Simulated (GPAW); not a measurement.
Short convergence ladders for a (001) slab of Cd (cut from a parent of space group no. 194; 2 atoms in the cell)

```
Cd
1.0
    2.97106     0.00000     0.00000
   -1.48553     2.57301     0.00000
    0.00000     0.00000    16.80159
Cd
2
Direct
  0.66667   0.33333   0.58337
  0.33333   0.66667   0.41663
```

Base method: PBE, GPAW PAW datasets PBE (gpaw-data 1.0.1) (plane waves; GPAW).

Base settings: mode = pw; ecut = 550 eV; xc = PBE; kpts = 6 6 1; mesh shift (steps) = 0 0 0; occupations.name = methfessel-paxton; occupations.width = 0.1 eV; occupations.order = 0; nbands = -6; convergence.density = 1e-05 e/electron.

The count of work is k-points × plane waves × bands × iterations; it is no time. 

**The vacuum**

The mesh stays at the base's, so the ladder's end is converged at best in this setting alone.

Only quantities that move along the ladder and can be compared are tabulated.

```tsv
vacuum between outermost atoms (Å)	free energy less the last step's (meV/atom)	largest difference of a force vector from the last step's (eV/Å)	count of work / last
3.0	273.74	0.147	0.17
4.0	66.71	0.006	0.18
5.0	-15.22	0.023	0.21
6.0	-15.67	0.012	0.27
7.0	-7.45	0.003	0.33
8.0	-3.20	0.003	0.30
10.0	-0.44	0.002	0.34
12.0	-0.03	0.001	0.41
14.0	0.03	0.001	0.59
17.0	0.03	0.001	0.58
20.0	0.00	0.001	0.73
25.0	0.01	0.000	0.97
30.0	0.00	0.000	1.0
```

All steps keep one k-point across the vacuum, which is too few once neighbouring slabs couple. The high energies at 3.0 and 4.0 Å are thus no sign that the slabs repel each other.

Smallest vacuum between outermost atoms (Å) that holds the forces within 0.01 eV/Å of the last step, with all finer ones: 7.0, at 0.33 of the last step's count of work; the step before is off by 0.012 eV/Å.

Smallest vacuum between outermost atoms (Å) that holds the free energy within 0.5 meV/atom of the last step, with all finer ones: 10.0, at 0.34 of the last step's count of work; the step before is off by 3.2 meV/atom.

Two neighbours can agree and both be off: 5.0 and 6.0 differ by 0.45 meV/atom in the free energy, yet lie about 16 meV/atom from the last step.

**The k-point mesh**

Only quantities that move along the ladder and can be compared are tabulated.

```csv
kpts,free energy less the last step's (meV/atom),largest difference of a force vector from the last step's (eV/Å),count of work / last
3 3 1,80.50,0.146,0.035
4 4 1,35.07,0.323,0.041
5 5 1,105.51,0.227,0.041
6 6 1,3.65,0.177,0.078
7 7 1,-33.62,0.148,0.092
8 8 1,42.64,0.210,0.10
9 9 1,-19.91,0.009,0.16
11 11 1,17.99,0.049,0.18
13 13 1,21.02,0.080,0.22
15 15 1,4.68,0.114,0.26
17 17 1,1.76,0.021,0.34
20 20 1,-2.93,0.030,0.43
24 24 1,1.37,0.011,0.59
28 28 1,0.32,0.037,0.67
33 33 1,0.00,0.000,1.0
```

Coarsest kpts that holds the forces within 0.01 eV/Å: not settled: the last two steps still differ by 0.037 eV/Å, over half the tolerance, so the ladder does not show it.

Coarsest kpts that holds the free energy within 2 meV/atom of the last step, with all finer ones: 24 24 1; the step before is off by 2.9 meV/atom.

**The plane-wave cutoff**

The mesh stays at the base's, so the ladder's end is converged at best in this setting alone.

Only quantities that move along the ladder and can be compared are tabulated.

| ecut | free energy less the last step's (meV/atom) | largest difference of a force vector from the last step's (eV/Å) | count of work / last |
|---|---|---|---|
| 275 eV | 488.98 | 0.019 | 0.12 |
| 330 eV | 312.85 | 0.005 | 0.16 |
| 385 eV | 131.56 | 0.005 | 0.22 |
| 470 eV | 18.64 | 0.002 | 0.23 |
| 550 eV | 1.51 | 0.001 | 0.33 |
| 660 eV | 0.14 | 0.000 | 0.43 |
| 825 eV | 0.05 | 0.000 | 0.63 |
| 1100 eV | 0.00 | 0.000 | 1.0 |

Coarsest ecut that holds the free energy within 5 meV/atom of the last step, with all finer ones: 550 eV, at 0.33 of the last step's count of work; the step before is off by 19 meV/atom.

Coarsest ecut that holds the forces within 0.01 eV/Å of the last step, with all finer ones: 330 eV, at 0.16 of the last step's count of work; the step before is off by 0.019 eV/Å.

On the base run: the starting cell has typed, rounded lattice constants, without a prior relaxation at this level. The slab is cut from that crystal, and its faces are unrelaxed. Its lattice was rescaled by up to half a per cent. Without a gap this mesh is coarse (it stands for a supercell whose shortest in-plane vector is 18 Å).
